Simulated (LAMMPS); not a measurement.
Consider 40 independent impacts of a 50 eV C atom on a fresh (111) slab of Si (diamond structure) at 300 K, 7° from the normal (azimuth 22°), each followed for 4.6 ps in a slab 27 Å deep in molecular dynamics.

Computed with classical MD, pair style tersoff/zbl, file SiC.tersoff.zbl (LAMMPS).

```tsv
impact	depth (Å)	sputtered	vacant sites	extra atoms
1	3.3	0	0	1
2	3.2	0	0	1
3	0.8	0	1	1
4	7.8	0	0	1
5	8.7	0	0	1
6	17.5	0	0	1
7	3.4	0	1	1
8	4.7	0	0	0
9	2.8	0	1	2
10	2.3	0	0	0
11	1.1	0	1	1
12	-0.7	0	0	0
13	8.9	0	0	2
14	reflected	0	0	0
15	23.9	0	0	1
16	2.4	0	0	1
17	2.0	0	0	0
18	-2.0	0	0	1
19	10.7	0	0	1
20	6.8	0	0	1
21	19.0	0	0	1
22	4.3	0	0	0
23	6.4	0	0	1
24	-0.2	0	0	1
25	3.2	0	0	0
26	16.6	0	0	1
27	reflected	0	0	1
28	reflected	0	0	0
29	1.1	0	1	1
30	3.4	0	0	0
31	1.4	0	0	0
32	3.0	0	0	1
33	1.9	1	0	0
34	reflected	0	0	1
35	reflected	0	0	0
36	3.1	0	0	1
37	11.7	0	0	2
38	3.7	0	0	1
39	-1.1	0	0	0
40	-1.6	0	0	0
```

### Question
Summarise the outcome.

### Answer
mean depth of the ions that stopped in the slab: 5 ± 1 Å; spread of depth: 6.0 Å; share reflected: 5 of 40; share that reached the floor of the slab: 0 of 40; sputter yield: 0.03 ± 0.02 atoms/ion; vacant sites per ion below 4 Å: 0.12 ± 0.05; extra atoms per ion below 4 Å: 0.72 ± 0.09.

Caution: no electronic stopping, which lengthens ranges. Caution: some ions came near the held bottom, so the tail is cut. Caution: depths under zero lie above the old surface, the extra atoms can include the ion, and sites are counted after a short relaxation.
